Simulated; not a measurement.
A self-consistent single point of a (110) slab of PbI2 (cut from a parent of space group no. 164; 15 atoms in the cell) with the program.

Method of the run: PBE, PAW files (plane waves).

```
CELL_PARAMETERS angstrom
      7.18446     0.00000     0.00000
      0.00000     7.90952     0.00000
      0.00000     0.00000    25.22540
ATOMIC_POSITIONS crystal
  Pb 0.00000 0.75000 0.31714
  Pb 0.00000 0.25000 0.40857
  Pb 0.00000 0.75000 0.50000
  Pb 0.00000 0.25000 0.59143
  Pb 0.00000 0.75000 0.68286
  I  0.25905 0.41667 0.31714
  I  0.74095 0.08333 0.31714
  I  0.25905 0.91667 0.40857
  I  0.74095 0.58333 0.40857
  I  0.25905 0.41667 0.50000
  I  0.74095 0.08333 0.50000
  I  0.25905 0.91667 0.59143
  I  0.74095 0.58333 0.59143
  I  0.25905 0.41667 0.68286
  I  0.74095 0.08333 0.68286
```

Reference input (self-consistent single point, DFT, PBE, plane waves, PAW files): basis.ecutwfc = 420 eV; kpoints.mp_grid.grid = 3 2 1; hamiltonian.xc = pbe; hamiltonian.pseudopotentials = {kind: paw} (the program's default PAW files); scf.occupations.method = cold; scf.occupations.width = 0.136 eV; efield.axis = 3; efield.dipole_correction = true. This run's input differs from it in these lines:

```diff
@@ -39,2 +39,4 @@
     width: 0.136
+  convergence:
+    dr2_threshold: 1.0e-02 eV
 output:
```

The program printed (abridged):

```
SCF iter   1: F=—  HF=-134684.830839 eV  |F-HF|=—  |Δ(HF+E_count)|=         —  Δρ=1.11e-2  dr2=6.77e0  ethr=2.88e-3  p=0.000 e·Å  D=4.73e-10 V/Å  ΔV_dip=-0.00 eV  dr2_dipole=2.11e-10  V_vac-E_F(+/−)=4.87/4.87 eV  ⟨swp⟩=1.0  Hψ=3709  notcnv=0
all-band conjugate gradients solve this SCF's bands
efield: sawtooth ramp at fractional position 0.9500 (placed from the atoms, in the widest stretch of the axis that holds none …
   [... lines left out ...]
SCF iter   5: F=-134682.866945 eV  HF=-134682.873384 eV  |F-HF|=6.44e-3  |Δ(HF+E_count)|=   2.32e-3  S|Δr|=    0.00e0  Δρ=3.89e-4  dr2=8.52e-3  ethr=4.17e-6  p=0.000 e·Å  D=5.74e-6 V/Å  ΔV_dip=-0.00 eV  dr2_dipole=9.38e-9  V_vac-E_F(+/−)=4.56/4.56 [...]
solved again in the potential of the output density, the published upper band edge moves by more than its bar of 0.0100 eV — the edges read -0.961 and 1.180 eV …
SCF 1 converged in 5 iterations: F = -134682.866945 eV  dr2 = 8.52e-3
Stability not checked (fill_not_monotonic)
Free energy (F): -134682.866945 eV
Internal energy: -134682.866945 eV  (E = F + TS)
E sigma→0 (E₀):  -134682.866945 eV
Fermi energy:    0.204116 eV
Dipole field:    D = -0.000043 V/Å  (p = -0.000340 e·Å, saw-weighted, corrected)
Work function:   Φ+ = 4.4736 eV   Φ− = 4.4725 eV
Levels:          The Fermi level and band energies are counted from a zero that moves with the ramp; work functions are not
--- Forces (eV/Å), atoms counted from 1 ---
  atom   1  Pb     0.00000000     0.00000000     0.62878956
   [... lines left out ...]
  atom   9  I      0.07353436     0.25255941    -0.33281983
  atom  10  I      0.16131740     0.04567275    -0.00001808
  atom  11  I     -0.16131740    -0.04567275    -0.00001808
  atom  12  I     -0.07352523    -0.25255386     0.33299975
  atom  13  I      0.07352523     0.25255386     0.33299975
  atom  14  I     -0.21157179     0.17296545    -0.04237502
  atom  15  I      0.21157179    -0.17296545    -0.04237502
```

The run stopped after 5 iterations at a threshold far looser than the reference run's 1e-7 eV (11 iterations), so its forces, levels and work function (4.47 eV, against 4.53 eV in the reference run) aren't fully converged. The slab has a gap, and the work function is counted from a Fermi level that the smearing scheme places inside it, so it is neither an ionisation energy nor a fixed property of the surface. Against the reference run the free energy hardly moves (within 1 meV/atom), the largest force goes from 0.655 to 0.629 eV/Å and the gap on the mesh goes from 2.157 to 2.141 eV.

The starting cell comes from a database of computed structures (which also holds hypothetical and non-ambient phases and stackings), without a prior relaxation at this level. The slab is cut from that crystal, and its faces are unrelaxed. Its lattice was rescaled in the plane by a random factor within 2.5 % of one. Spin-orbit coupling is off. Spin polarisation is off, though cut faces can carry moments; a gap of a slab can lie between surface states.

Cost on one core of a shared machine: roughly 50 s.

Keys are those of the program.
